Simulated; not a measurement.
## Point defect Si_Hf+V_O in monoclinic HfO2

All values below come from PBE, PAW (plane waves to 420 eV). The supercell holds 96 host sites (2×2×2 repeats of the unit cell), with a 2×2×2 shifted k-point sampling for the final energies. Sites at the start: the Hf site; O(1,3-fold) 2.05 Å away. Energies of charged states are corrected for periodic images (point charge plus alignment at distant sites). Dielectric constants: PBE linear response of the host. Host gap at this level: 4.04 eV. Finite-size and sampling errors can reach tenths of an eV here. The semilocal functional narrows the gap, so deep levels can fall outside it. Spin–orbit coupling is left out, which matters for these heavy elements. Each state is the lowest found from its start.

Formation energies E_f are given with the Fermi level at the valence-band maximum. Chemical conditions: Hf-rich (Δμ(Hf) = 0.00 eV, Δμ(O) = -5.19 eV, Δμ(Si) = -2.22 eV, bounded by Hf2Si (I4/mcm); only phases computed here count, gases as isolated molecules at 0 K); O-rich (Δμ(Hf) = -10.38 eV, Δμ(O) = 0.00 eV, Δμ(Si) = -8.45 eV, bounded by HfSiO4 (I4_1/amd); only phases computed here count, gases as isolated molecules at 0 K). Reference phases: Hf: hcp Hf, O: O2 molecule in a box, Si: silicon.

| charge | moment (μB) | point group | largest move off a lattice site (Å) | image correction with alignment (eV) | E_f, Hf-rich (eV) | E_f, O-rich (eV) |
|---|---|---|---|---|---|---|
| +2 | not spin-polarised | C1 | 0.64 | -0.42 | 1.21 | 2.26 |
| +1 | 1.0 | C1 | 0.59 | -0.30 | 4.28 | 5.32 |
| 0 | not spin-polarised | C1 | 0.47 | 0.00 | 6.86 | 7.91 |

Point groups are those of the whole cell at tolerances of 0.03 and 0.1 Å ("near" where only the looser one holds); none is given for unsettled states.

Transition levels above the valence-band maximum: ε(+2/+1) = 3.07 eV; ε(+1/0) = 2.58 eV. On the lower envelope of the bound states, inside the gap: (+2/0) at 2.82 eV; the others aren't thermodynamic.

Flagged in the runs: a host whose relaxation on this sampling wasn't shown to rest, a strain field that reaches the edge of the cell.

All states together cost roughly 6 core-hours.
